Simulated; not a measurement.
A structure of fluorite (0 0 1) on germanium (0 0 1) (film strained to the substrate, started from cuts of the bulks and a machine-learned relaxation; slabs Ge12 and Ca4F8, which can lie off the formulas) off equilibrium:

```xyz
24
Lattice="4.0729 0.0000 -0.0004 0.0000 4.0729 -0.0221 1.6962 0.5193 28.5670" Properties=species:S:1:pos:R:3 pbc="T T T"
Ge     4.4517     4.0172     2.2661
Ge     2.4466     3.5033     0.9343
Ge     2.1190     2.0060     5.1395
Ge     4.1755     1.9952     3.6824
Ge     4.0721     4.0275     8.0047
Ge     2.0382     4.0481     6.5621
Ge     2.0390     1.9727    10.8890
Ge     4.0653     1.9954     9.4531
Ge     4.2045     4.0408    13.6965
Ge     2.1547     4.0194    12.3055
Ge     2.3397     2.3187    16.7664
Ge     4.3879     2.0276    15.1082
Ca     2.8542     1.9400    22.1765
Ca     4.9086     3.8773    19.5136
Ca     2.8172     2.0304    27.5029
Ca     4.9209     4.0082    24.8681
F      4.8807     1.9371    21.0120
F      2.8550     3.9695    20.8416
F      2.9450     3.6447    18.1818
F      5.2252     1.7890    18.3989
F      4.8732     2.0255    26.3690
F      2.8306     4.0590    26.2235
F      2.9267     3.9917    23.5388
F      4.9886     1.9611    23.7018
```

These are PBE (plane waves to 420 eV, PAW) values and carry that method's errors. Spin–orbit coupling is left out; the runs are not spin-polarised. Its k-point mesh 6×6×1, Fermi–Dirac width 0.05 eV.

What forces act on the atoms (eV/Å, in the order given), and what is the pressure?


```json
[
 {"atom": "Ge1", "Fx": "-0.012", "Fy": "-0.099", "Fz": "0.036"},
 {"atom": "Ge2", "Fx": "-0.108", "Fy": "0.309", "Fz": "-0.359"},
 {"atom": "Ge3", "Fx": "-0.001", "Fy": "-0.126", "Fz": "-0.061"},
 {"atom": "Ge4", "Fx": "0.084", "Fy": "-0.084", "Fz": "0.478"},
 {"atom": "Ge5", "Fx": "0.025", "Fy": "-0.003", "Fz": "-0.056"},
 {"atom": "Ge6", "Fx": "0.156", "Fy": "-0.011", "Fz": "0.044"},
 {"atom": "Ge7", "Fx": "0.028", "Fy": "0.054", "Fz": "-0.103"},
 {"atom": "Ge8", "Fx": "0.110", "Fy": "-0.022", "Fz": "-0.010"},
 {"atom": "Ge9", "Fx": "-0.256", "Fy": "0.117", "Fz": "0.244"},
 {"atom": "Ge10", "Fx": "0.043", "Fy": "-0.026", "Fz": "-0.309"},
 {"atom": "Ge11", "Fx": "-0.114", "Fy": "-0.181", "Fz": "-1.245"},
 {"atom": "Ge12", "Fx": "0.164", "Fy": "-0.072", "Fz": "0.742"},
 {"atom": "Ca13", "Fx": "0.015", "Fy": "-0.008", "Fz": "0.224"},
 {"atom": "Ca14", "Fx": "0.045", "Fy": "-0.019", "Fz": "-0.014"},
 {"atom": "Ca15", "Fx": "0.076", "Fy": "-0.032", "Fz": "-0.131"},
 {"atom": "Ca16", "Fx": "-0.029", "Fy": "0.021", "Fz": "0.163"},
 {"atom": "F17", "Fx": "-0.036", "Fy": "-0.003", "Fz": "-0.054"},
 {"atom": "F18", "Fx": "-0.009", "Fy": "0.015", "Fz": "0.014"},
 {"atom": "F19", "Fx": "0.098", "Fy": "0.328", "Fz": "0.310"},
 {"atom": "F20", "Fx": "-0.057", "Fy": "-0.139", "Fz": "0.262"},
 {"atom": "F21", "Fx": "-0.069", "Fy": "0.000", "Fz": "-0.009"},
 {"atom": "F22", "Fx": "-0.101", "Fy": "-0.010", "Fz": "0.057"},
 {"atom": "F23", "Fx": "-0.015", "Fy": "-0.002", "Fz": "-0.073"},
 {"atom": "F24", "Fx": "-0.036", "Fy": "-0.006", "Fz": "-0.150"}
]
```

Pressure: -0.64 GPa.
